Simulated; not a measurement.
Start of a relaxation of BP 24R (hchhchhh) (a stacking that need not occur in nature):

```xyz
48
Lattice="3.2162 0.0000 0.0000 -1.6081 2.7853 0.0000 0.0000 0.0000 63.0253" Properties=species:S:1:pos:R:3 pbc="T T T"
B      0.0000     0.0000     0.0000
P      0.0000     0.0000     1.9695
B      0.0000     3.7138     2.6261
P      0.0000     3.7138     4.5956
B      0.0000     1.8569     5.2521
P      0.0000     1.8569     7.2217
B      0.0000     3.7138     7.8782
P      0.0000     3.7138     9.8477
B      0.0000     1.8569    10.5042
P      0.0000     1.8569    12.4738
B      0.0000     0.0000    13.1303
P      0.0000     0.0000    15.0998
B      0.0000     1.8569    15.7563
P      0.0000     1.8569    17.7259
B      0.0000     0.0000    18.3824
P      0.0000     0.0000    20.3519
B      0.0000     1.8569    21.0084
P      0.0000     1.8569    22.9780
B      0.0000     0.0000    23.6345
P      0.0000     0.0000    25.6040
B      0.0000     3.7138    26.2605
P      0.0000     3.7138    28.2301
B      0.0000     0.0000    28.8866
P      0.0000     0.0000    30.8561
B      0.0000     3.7138    31.5126
P      0.0000     3.7138    33.4822
B      0.0000     1.8569    34.1387
P      0.0000     1.8569    36.1082
B      0.0000     3.7138    36.7647
P      0.0000     3.7138    38.7343
B      0.0000     1.8569    39.3908
P      0.0000     1.8569    41.3603
B      0.0000     3.7138    42.0169
P      0.0000     3.7138    43.9864
B      0.0000     1.8569    44.6429
P      0.0000     1.8569    46.6124
B      0.0000     0.0000    47.2690
P      0.0000     0.0000    49.2385
B      0.0000     1.8569    49.8950
P      0.0000     1.8569    51.8646
B      0.0000     0.0000    52.5211
P      0.0000     0.0000    54.4906
B      0.0000     3.7138    55.1471
P      0.0000     3.7138    57.1167
B      0.0000     0.0000    57.7732
P      0.0000     0.0000    59.7427
B      0.0000     3.7138    60.3992
P      0.0000     3.7138    62.3688
```

The numbers are results of PBE (plane waves to 420 eV, PAW), not measurements. Spin–orbit coupling is left out. Its k-point mesh 9×9×1, Fermi–Dirac width 0.01 eV.

Held fixed: nothing of the cell; free forces relaxed under 0.01 eV/Å.

Question: What does it relax into, and how much energy is released?

Answer: The energy falls by 0.080 eV, and the end has space group R3m, which the start had and the run cannot lower.

```xyz
48
Lattice="3.2036 0.0000 0.0000 -1.6018 2.7744 0.0000 0.0000 0.0000 63.4937" Properties=species:S:1:pos:R:3 pbc="T T T"
B      0.0000     0.0000     0.0085
P      0.0000     0.0000     1.9958
B      0.0000     3.6992     2.6593
P      0.0000     3.6992     4.6245
B      0.0000     1.8496     5.2849
P      0.0000     1.8496     7.2734
B      0.0000     3.6992     7.9386
P      0.0000     3.6992     9.9256
B      0.0000     1.8496    10.5892
P      0.0000     1.8496    12.5543
B      0.0000     0.0000    13.2148
P      0.0000     0.0000    15.2031
B      0.0000     1.8496    15.8693
P      0.0000     1.8496    17.8549
B      0.0000     0.0000    18.5215
P      0.0000     0.0000    20.5075
B      0.0000     1.8496    21.1731
P      0.0000     1.8496    23.1603
B      0.0000     0.0000    23.8239
P      0.0000     0.0000    25.7890
B      0.0000     3.6992    26.4495
P      0.0000     3.6992    28.4379
B      0.0000     0.0000    29.1031
P      0.0000     0.0000    31.0902
B      0.0000     3.6992    31.7538
P      0.0000     3.6992    33.7189
B      0.0000     1.8496    34.3794
P      0.0000     1.8496    36.3676
B      0.0000     3.6992    37.0338
P      0.0000     3.6992    39.0194
B      0.0000     1.8496    39.6861
P      0.0000     1.8496    41.6721
B      0.0000     3.6992    42.3376
P      0.0000     3.6992    44.3249
B      0.0000     1.8496    44.9884
P      0.0000     1.8496    46.9536
B      0.0000     0.0000    47.6140
P      0.0000     0.0000    49.6025
B      0.0000     1.8496    50.2677
P      0.0000     1.8496    52.2547
B      0.0000     0.0000    52.9183
P      0.0000     0.0000    54.8835
B      0.0000     3.6992    55.5439
P      0.0000     3.6992    57.5322
B      0.0000     0.0000    58.1984
P      0.0000     0.0000    60.1840
B      0.0000     3.6992    60.8506
P      0.0000     3.6992    62.8366
```
